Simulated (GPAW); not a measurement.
A relaxation of cell and atoms of CdF2 (Fm-3m, 3 atoms in the cell) with GPAW.

Computed with PBEsol, GPAW PAW datasets PBEsol (made by gpaw-setup) (plane waves; GPAW).

```yaml
crystal:
  lattice:
    - [0.00000, 2.72077, 2.72077]
    - [2.72077, 0.00000, 2.72077]
    - [2.72077, 2.72077, 0.00000]
  atoms:
    - { symbol: Cd, position: [0.00000, 0.00000, 0.00000] }
    - { symbol: F, position: [0.25000, 0.25000, 0.25000] }
    - { symbol: F, position: [0.75000, 0.75000, 0.75000] }
```

Reference input (self-consistent single point, DFT PBEsol, plane waves, GPAW PAW datasets PBEsol (made by gpaw-setup)): mode = pw; ecut = 950 eV; xc = PBEsol; kpts = 7 7 7; mesh shift (steps) = 0 0 0; occupations.name = fermi-dirac; occupations.width = 0.02 eV; nbands = -8; convergence.density = 1e-05 e/electron; convergence.bands = -6; symmetry.symmorphic = false; symmetry.tolerance = 0.0005. This run's input differs from it in these lines:

```diff
@@ -1,2 +1,4 @@
 from ase import Atoms
+from ase.filters import FrechetCellFilter
+from ase.optimize import BFGS
 from ase.units import GPa
@@ -24,2 +26,10 @@
 
+target = FrechetCellFilter(atoms)
+
+opt = BFGS(target, logfile='-')
+converged = opt.run(fmax=0.05, steps=40)
+print('Relaxation converged:', converged)
+print('Cell:', atoms.cell.cellpar().round(4))
+print(atoms.get_scaled_positions().round(5))
+
 energy = atoms.get_potential_energy()
```

Output, abridged:

```
     iter     time        total  log10-change:
                         energy   eigst   dens
iter:   1 --:--:--   -13.325127   +0.07
iter:   2 --:--:--   -12.942959   -1.60  -1.12
iter:   3 --:--:--   -11.887779   -0.63  -1.17
iter:   4 --:--:--   -11.846970   -2.95  -1.45
iter:   5 --:--:--   -11.830622   -2.89  -1.67
iter:   6 --:--:--   -11.828455   -3.37  -2.76
iter:   7 --:--:--   -11.832672c  -3.01  -2.59
iter:   8 --:--:--   -11.829211c  -3.25  -2.47
iter:   9 --:--:--   -11.828993c  -3.92  -3.11
iter:  10 --:--:--   -11.828978c  -6.22  -3.44
iter:  11 --:--:--   -11.828978c  -7.88c -4.40
iter:  12 --:--:--   -11.828978c  -6.93  -4.42
iter:  13 --:--:--   -11.828978c  -7.95c -4.97
iter:  14 --:--:--   -11.828978c  -9.30c -5.34c
Converged after 14 iterations.

Dipole moment: (-0.000000, -0.000000, -0.000000) |e|*Ang

Energy contributions relative to reference atoms: (reference = -157514.336640)

Kinetic:        +29.495619
Potential:      -26.558144
External:        +0.000000
XC:             -14.729309
Entropy (-ST):   -0.000000
Local:           -0.037145
SIC:             +0.000000
--------------------------
Free energy:    -11.828978
Extrapolated:   -11.828978

Showing only first 2 kpts
 Kpt  Band  Eigenvalues  Occupancy
  0    11      0.92850    2.00000
  0    12      0.92850    2.00000
  0    13      4.23527    0.00000
  0    14     13.74478    0.00000

  1    11      0.99142    2.00000
  1    12      0.99143    2.00000
  1    13      5.14677    0.00000
  1    14     12.73028    0.00000

Fermi level: 2.01590

Gap: 2.864 eV
Transition (v -> c):
   [... lines left out ...]
Direct gap: 3.307 eV
Occupation numbers: Fermi-Dirac:
Atomic positions and initial magnetic moments
Free energy:    -11.833680
Fermi level: 2.08763
Gap: 2.883 eV
Direct gap: 3.318 eV
Occupation numbers: Fermi-Dirac:
Atomic positions and initial magnetic moments
Free energy:    -11.841688
   [... lines left out ...]

Forces in eV/Ang:
  0 Cd   -0.00000   -0.00000    0.00000
  1 F    -0.00000    0.00000    0.00000
  2 F    -0.00000   -0.00000   -0.00000

BFGS:    2 --:--:--      -11.841688        0.022832
Relaxation converged: True
Cell: [ 3.7849  3.7849  3.7849 60.     60.     60.    ]
[[0.   0.   0.  ]
 [0.25 0.25 0.25]
 [0.75 0.75 0.75]]
Energy (eV): -11.841688
Stress (GPa, Voigt): [-0.2862 -0.2862 -0.2862 -0.      0.      0.    ]
```

The run converged. GPAW prints stress with tension positive. 

Summary of the result:
Free energy E − TS (from the program's reference atoms): -11.8417 eV
Top of the valence band (on the code's own zero): 1.90 eV
Gap on the k-point mesh: 3.03 eV
Final cell: a = b = c = 3.785 Å, α = β = γ = 60.00°
Final volume per atom: 12.78 Å³
Relaxation steps: 2

At such cutoffs GPAW's stress carries a finite-basis (Pulay) error, which enters relaxed cells too; its log prints stress with tension positive.

The starting cell comes from a database of computed structures (which also holds hypothetical and non-ambient phases and stackings), without a prior relaxation at this level. Its lattice was rescaled by a random factor within 2.5 % of one. The relaxation keeps the symmetry of its start, so its end need not be a minimum.

Cost on one core of a shared machine: roughly 40 s.
